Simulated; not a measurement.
Terminations of the (111) face of orthorhombic SnS against the chemical potential of S. Δμ(S) runs from -1.18 eV (Sn-rich) to 0 (S-rich), a span set by the bulk's formation energy; reservoirs: ⅛ S8(g), beta tin. Values are surface energies in J/m², without vibrational terms. Labels give the top and bottom planes; other terminations than these are not in the comparison.

These are PBE with D3(BJ) dispersion (plane waves to 420 eV, PAW) values and carry that method's errors.

Terminations: Sn / Sn (stoichiometric); Sn / Sn (excess 2 Sn).

### Question
Which termination is lowest at each limit, and at what surface energy?

### Answer
Sn-rich: Sn / Sn (stoichiometric), 0.45 J/m²; S-rich: Sn / Sn (stoichiometric), 0.45 J/m².
